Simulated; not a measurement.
Structures of equal composition on the (111) surface of fcc Pd: a pseudomorphic layer of Rh in the host's stacking; a pseudomorphic layer of Rh in the other hollow. The slabs share one bottom face, and each structure is named by its start. These are constructed structures in small cells; real faces may alloy, dewet or reconstruct in larger ones, and not all known structures of the face are among them. Slabs of six Pd layers (about 11 Å) plus the Rh layer, Fermi-Dirac smearing of 0.1 eV. Bottom of the slabs: a bare face, its two planes held. Relaxed from the named starts with such symmetry as they have, on meshes of like density; energies extrapolated to zero smearing; no spin-orbit coupling, no U. Spin-polarised runs, if any, are marked in brackets, and their order is one that fits the cell; the others ran without spin.

Computed with PBE (plane waves to 420 eV, PAW).

Question: Rank these by energy per 1x1 cell (lowest first), as PBE gives it.

Answer: a pseudomorphic layer of Rh in the host's stacking (0.000 eV), a pseudomorphic layer of Rh in the other hollow (0.050 eV)
